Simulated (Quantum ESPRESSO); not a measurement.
**Quantum ESPRESSO run on Si3Ru5 (Pbam, 16 atoms in the cell): self-consistent single point**

Method: PBEsol, GBRV 1.5 ultrasoft (PBESOL) pseudopotentials (plane waves; Quantum ESPRESSO 7.5).

Input:

```fortran
&control
   calculation = 'scf',
   outdir = './out',
   pseudo_dir = './',
   tprnfor = .true.,
   tstress = .true.,
/
&system
   ibrav = 0,
   nat = 16,
   ntyp = 2,
   ecutwfc = 40,
   ecutrho = 320,
   occupations = 'smearing',
   smearing = 'cold',
   degauss = 0.0099958,
/
&electrons
   conv_thr = 1.0d-10,
   mixing_beta = 0.5,
/
ATOMIC_SPECIES
Si    28.0850  si_pbesol_v1.uspp.F.UPF
Ru   101.0700  ru_pbesol_v1.2.uspp.F.UPF
CELL_PARAMETERS angstrom
   5.246600000     0.000000000     0.000000000
   0.000000000     9.782040000     0.000000000
   0.000000000     0.000000000     4.022540000
ATOMIC_POSITIONS angstrom
Si    0.000000000    0.000000000    0.000000000
Si    2.623300000    4.891020000    0.000000000
Si    1.942553650    8.447867564    2.011270000
Si    3.304046350    1.334172436    2.011270000
Si    4.565853650    6.225192436    2.011270000
Si    0.680746350    3.556847564    2.011270000
Ru    0.000000000    4.891020000    0.000000000
Ru    2.623300000    0.000000000    0.000000000
Ru    0.826182102    7.562006022    0.000000000
Ru    4.420417898    2.220033978    0.000000000
Ru    3.449482102    7.111053978    0.000000000
Ru    1.797117898    2.670986022    0.000000000
Ru    1.753098924    5.961370817    2.011270000
Ru    3.493501076    3.820669183    2.011270000
Ru    4.376398924    8.711689183    2.011270000
Ru    0.870201076    1.070350817    2.011270000
K_POINTS automatic
6 3 7  1 1 1
```

Output, abridged:

```
     Message from routine setup:
     using ibrav=0 with symmetry is DISCOURAGED, use correct ibrav instead
     G-vector sticks info
     --------------------
     sticks:   dense  smooth     PW     G-vecs:    dense   smooth      PW
     Sum        4669    2337    681               134687    47595    7561

     bravais-lattice index     =            0
     lattice parameter (alat)  =       9.9146  a.u.
     unit-cell volume          =    1393.1708 (a.u.)^3
     number of atoms/cell      =           16
     number of atomic types    =            2
     number of electrons       =       184.00
     number of Kohn-Sham states=          110
     kinetic-energy cutoff     =      40.0000  Ry
     charge density cutoff     =     320.0000  Ry
     scf convergence threshold =      1.0E-10
     mixing beta               =       0.5000
     number of iterations used =            8  plain     mixing
     Exchange-correlation= SLA  PW   PSX  PSC
                           (   1   4  10   8   0   0   0)

     crystal axes: (cart. coord. in units of alat)
               a(1) = (   1.000000   0.000000   0.000000 )
               a(2) = (   0.000000   1.864453   0.000000 )
               a(3) = (   0.000000   0.000000   0.766695 )

     reciprocal axes: (cart. coord. in units 2 pi/alat)
               b(1) = (  1.000000  0.000000  0.000000 )
               b(2) = (  0.000000  0.536350  0.000000 )
               b(3) = (  0.000000  0.000000  1.304300 )

     ./si_pbesol_v1.uspp.F.UPF
     Pseudo is Ultrasoft + core correction, Zval =  4.0
     Using radial grid of  899 points,  6 beta functions with:
     Q(r) pseudized with  8 coefficients,  rinner =    0.900   0.900   0.900
                                                       0.900   0.900

     ./ru_pbesol_v1.2.uspp.F.UPF
     Pseudo is Ultrasoft + core correction, Zval = 16.0
     Using radial grid of  967 points,  6 beta functions with:
   [... lines left out ...]
        10        Ru     tau(  10) = (   0.8425300   0.4231376   0.0000000  )
        11        Ru     tau(  11) = (   0.6574700   1.3553642   0.0000000  )
        12        Ru     tau(  12) = (   0.3425300   0.5090889   0.0000000  )
        13        Ru     tau(  13) = (   0.3341400   1.1362351   0.3833473  )
        14        Ru     tau(  14) = (   0.6658600   0.7282181   0.3833473  )
        15        Ru     tau(  15) = (   0.8341400   1.6604447   0.3833473  )
        16        Ru     tau(  16) = (   0.1658600   0.2040085   0.3833473  )

     number of k points=    24  Marzari-Vanderbilt smearing, width (Ry)=  0.0100
                       cart. coord. in units 2pi/alat
        k(    1) = (   0.0833333   0.0893917   0.0931643), wk =   0.1269841
        k(    2) = (   0.0833333   0.0893917   0.2794929), wk =   0.1269841
        k(    3) = (   0.0833333   0.0893917   0.4658215), wk =   0.1269841
   [... 21 lines left out ...]

     Dense  grid:   134687 G-vectors     FFT dimensions: (  60, 108,  45)

     Smooth grid:    47595 G-vectors     FFT dimensions: (  40,  80,  32)

     Initial potential from superposition of free atoms

     starting charge     173.9960, renormalised to     184.0000

     negative rho (up, down):  7.418E-01 0.000E+00
     Self-consistent Calculation

     iteration #  1     ecut=    40.00 Ry     beta= 0.50
     Davidson diagonalization with overlap
     ethr =  1.00E-02,  avg # of iterations =  2.0

     negative rho (up, down):  7.402E-01 0.000E+00

     total energy              =   -1993.40793810 Ry
     estimated scf accuracy    <      18.49644616 Ry

     iteration #  2     ecut=    40.00 Ry     beta= 0.50
     Davidson diagonalization with overlap
     ethr =  1.00E-02,  avg # of iterations =  2.0

     negative rho (up, down):  7.341E-01 0.000E+00

     total energy              =   -1998.24795821 Ry
     estimated scf accuracy    <      11.32864397 Ry

     iteration #  3     ecut=    40.00 Ry     beta= 0.50
     Davidson diagonalization with overlap
     ethr =  6.16E-03,  avg # of iterations =  2.0

     negative rho (up, down):  7.338E-01 0.000E+00

     total energy              =   -2000.05984136 Ry
     estimated scf accuracy    <       2.73356067 Ry

   [... 11 blocks of this kind left out ...]

     iteration # 15     ecut=    40.00 Ry     beta= 0.50
     Davidson diagonalization with overlap
     ethr =  1.44E-13,  avg # of iterations =  2.0

     negative rho (up, down):  7.312E-01 0.000E+00

     total energy              =   -2000.39950253 Ry
     estimated scf accuracy    <          1.1E-10 Ry

     iteration # 16     ecut=    40.00 Ry     beta= 0.50
     Davidson diagonalization with overlap
     ethr =  1.00E-13,  avg # of iterations =  1.0

     negative rho (up, down):  7.312E-01 0.000E+00
     End of self-consistent calculation

          k = 0.0833 0.0894 0.0932 (  5956 PWs)   bands (ev):

   -52.6618 -52.6448 -52.6239 -52.6070 -52.5603 -52.5551 -52.5386 -52.5367
   -52.5247 -52.5184 -23.0611 -23.0273 -22.9056 -22.8620 -22.8487 -22.8309
   -22.8154 -22.7941 -22.7634 -22.7574 -22.7320 -22.6645 -22.6499 -22.6377
   -22.6212 -22.5890 -22.5792 -22.5648 -22.5504 -22.5442 -22.5321 -22.5290
   -22.4899 -22.4839 -22.4811 -22.4728 -22.4291 -22.4203 -22.4107 -22.3990
     8.2677   9.2031  10.3556  10.9750  11.2727  11.6446  13.6035  13.9143
    14.0723  14.2038  14.3457  14.5501  14.6094  14.7052  14.7400  14.8587
    15.1967  15.2504  15.3019  15.4348  15.4581  15.5627  15.7076  15.8035
    16.1205  16.5018  16.5795  16.7154  17.1321  17.2579  17.3261  17.5130
    17.5450  17.7021  17.8961  18.0326  18.2320  18.3919  18.5029  18.5896
    18.6884  18.8102  18.8503  19.0538  19.1017  19.2312  19.2563  19.3357
    19.4084  19.4514  19.7084  19.8465  19.9603  20.2999  20.5585  20.8259
    21.0034  21.1154  21.2799  21.7458  22.2051  22.4602  22.6097  22.7221
    23.3217  23.6145  23.6433  23.8821  24.0127  24.3596

          k = 0.0833 0.0894 0.2795 (  5948 PWs)   bands (ev):

   -52.6579 -52.6428 -52.6201 -52.6053 -52.5588 -52.5534 -52.5417 -52.5413
   -52.5268 -52.5227 -23.0624 -23.0372 -22.9334 -22.8749 -22.8553 -22.8259
   -22.8164 -22.7922 -22.7567 -22.7438 -22.7323 -22.6852 -22.6797 -22.6439
   -22.6197 -22.5901 -22.5768 -22.5707 -22.5645 -22.5400 -22.5234 -22.5106
   -22.4987 -22.4755 -22.4487 -22.4472 -22.4340 -22.4146 -22.4089 -22.4034
     8.6653   9.5093  10.5739  11.0109  11.1535  11.4529  13.7553  14.1390
    14.1814  14.2822  14.3524  14.4506  14.6769  14.7280  14.8629  15.0129
    15.0333  15.3190  15.4433  15.5735  15.6451  15.8231  16.0072  16.0118
    16.0945  16.5447  16.5724  16.7635  16.9025  16.9697  17.2515  17.3625
    17.4391  17.6715  17.6736  17.8903  18.0724  18.1240  18.4087  18.4737
    18.5199  18.6583  18.6908  18.8739  18.9873  19.0770  19.1457  19.2692
    19.4544  19.4838  19.5804  19.7040  19.7987  20.0608  20.3161  20.8954
   [... lines left out ...]
     the Fermi energy is    19.7164 ev
!    total energy              =   -2000.39950253 Ry
   [... lines left out ...]
     atom    5 type  1   force =    -0.00178024    0.00285597    0.00000000
     atom    6 type  1   force =     0.00178024   -0.00285597    0.00000000
     atom    7 type  2   force =     0.00000000    0.00000000    0.00000000
     atom    8 type  2   force =     0.00000000    0.00000000    0.00000000
     atom    9 type  2   force =    -0.00050401   -0.00059668   -0.00000000
     atom   10 type  2   force =     0.00050401    0.00059668   -0.00000000
     atom   11 type  2   force =    -0.00050401    0.00059668    0.00000000
     atom   12 type  2   force =     0.00050401   -0.00059668    0.00000000
     atom   13 type  2   force =     0.00029724    0.00017620    0.00000000
     atom   14 type  2   force =    -0.00029724   -0.00017620    0.00000000
     atom   15 type  2   force =     0.00029724   -0.00017620    0.00000000
     atom   16 type  2   force =    -0.00029724    0.00017620    0.00000000

     Total force =     0.006944     Total SCF correction =     0.000007

     negative rho (up, down):  7.312E-01 0.000E+00
          total   stress  (Ry/bohr**3)                   (kbar)     P=      -33.83
  -0.00025623   0.00000000   0.00000000          -37.69        0.00        0.00
   0.00000000  -0.00019449   0.00000000            0.00      -28.61        0.00
   0.00000000   0.00000000  -0.00023915            0.00        0.00      -35.18

   JOB DONE.
```

The run converged in 16 iterations.

The starting cell comes from a database of computed structures (which also holds hypothetical and non-ambient phases and stackings), without a prior relaxation at this level. Spin polarisation is off. With a pressure of about -3 GPa the cell is away from its equilibrium volume at this level.

Cost on one core of a shared machine: roughly 9 min.
